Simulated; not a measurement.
# Short convergence ladders for Hg (P-1, 3 atoms in the cell)

```
Hg
1.0
    3.33052     0.00000     0.00000
   -1.47656     3.08536     0.00000
   -0.96121    -1.40149     8.14497
Hg
3
Direct
  0.58607   0.74142   0.33526
  0.41393   0.25858   0.66474
  0.00000   0.00000   0.00000
```

Base method: LDA (PW92), default PAW files made with PBE (plane waves).

Base settings: basis.ecutwfc = 420 eV; kpoints.mp_grid.grid = 8 8 3; hamiltonian.xc = lda; hamiltonian.pseudopotentials = {kind: paw} (the program's default PAW files); scf.occupations.method = fermi_dirac; scf.occupations.width = 0.1 eV.

Core times come from one kind of shared machine, to one figure; runs under 30 s give none.

**Zone-centre phonons against the cutoff**

In this ladder: phonons.method = dfpt.

The mesh stays at the base's, so the ladder's end is converged at best in this setting alone.

Frequencies are those of the unrelaxed cell, without the LO-TO term of polar crystals.

Only quantities that move along the ladder and can be compared are tabulated.

| basis.ecutwfc | highest zone-centre frequency (cm⁻¹) | lowest optical frequency (cm⁻¹) | core time / last (rough) |
|---|---|---|---|
| 210 eV | 81.7 | -17.8 | 0.1 |
| 250 eV | 18.2 | -3.8 | 0.2 |
| 295 eV | 39.5 | 2.5 | 0.2 |
| 420 eV | 37.8 | -2.6 | 0.4 |
| 630 eV | 37.7 | 2.5 | 1 |

Coarsest basis.ecutwfc that holds the lowest optical frequency within 10 cm⁻¹: not settled: the last two steps still differ by 5.1 cm⁻¹, over half the tolerance, so the ladder does not show it.

Coarsest basis.ecutwfc that holds the highest zone-centre frequency within 1 cm⁻¹ of the last step, with all finer ones: 420 eV, at about 0.4 of the last step's time; the step before is off by 1.8 cm⁻¹.

**Zone-centre phonons against the mesh**

In this ladder: phonons.method = dfpt.

Frequencies are those of the unrelaxed cell, without the LO-TO term of polar crystals.

Only quantities that move along the ladder and can be compared are tabulated.

```tsv
kpoints.mp_grid.grid	highest zone-centre frequency (cm⁻¹)	lowest optical frequency (cm⁻¹)	core time / last (rough)
3 3 1	56.4	-13.4	–
5 5 2	39.2	6.6	0.03
7 7 3	37.0	1.5	0.07
11 10 4	38.0	2.1	0.3
13 13 5	37.6	2.5	1
```

Coarsest kpoints.mp_grid.grid that holds the highest zone-centre frequency within 5 cm⁻¹ of the last step, with all finer ones: 5 5 2, at about 0.03 of the last step's time; the step before is off by 19 cm⁻¹.

Coarsest kpoints.mp_grid.grid that holds the lowest optical frequency within 10 cm⁻¹ of the last step, with all finer ones: 5 5 2, at about 0.03 of the last step's time; the step before is off by 16 cm⁻¹.

**The force threshold of a relaxation**

On Hg (P1, 3 atoms in the cell): one atom moved by 0.15 angstrom.

In this ladder: relax = atoms.

The mesh stays at the base's, so the ladder's end is converged at best in this setting alone.

Only quantities that move along the ladder and can be compared are tabulated.

| relax.f_tol | free energy less the last step's (meV/atom) | largest force left (eV/Å) | relaxation steps | core time / last (rough) |
|---|---|---|---|---|
| 0.2 eV/Å | 5.89 | 0.1071 | 2 | – |
| 0.05 eV/Å | 0.45 | 0.0436 | 4 | 0.3 |
| 0.02 eV/Å | 0.01 | 0.0017 | 7 | 0.7 |
| 0.001 eV/Å | 0.00 | 0.0001 | 10 | 1 |

Coarsest relax.f_tol that holds the largest force left within 0.02 eV/Å of the last step, with all finer ones: 0.02 eV/Å; the step before is off by 0.044 eV/Å.

Coarsest relax.f_tol that holds the free energy within 0.2 meV/atom of the last step, with all finer ones: 0.02 eV/Å; the step before is off by 0.45 meV/atom.

On the base run: the starting cell comes from a database of computed structures (which also holds hypothetical and non-ambient phases and stackings), without a prior relaxation at this level. Its lattice was rescaled by up to half a per cent. In the base run, with a pressure of about -5 GPa the cell is away from its equilibrium volume at this level.

Keys are those of the program.
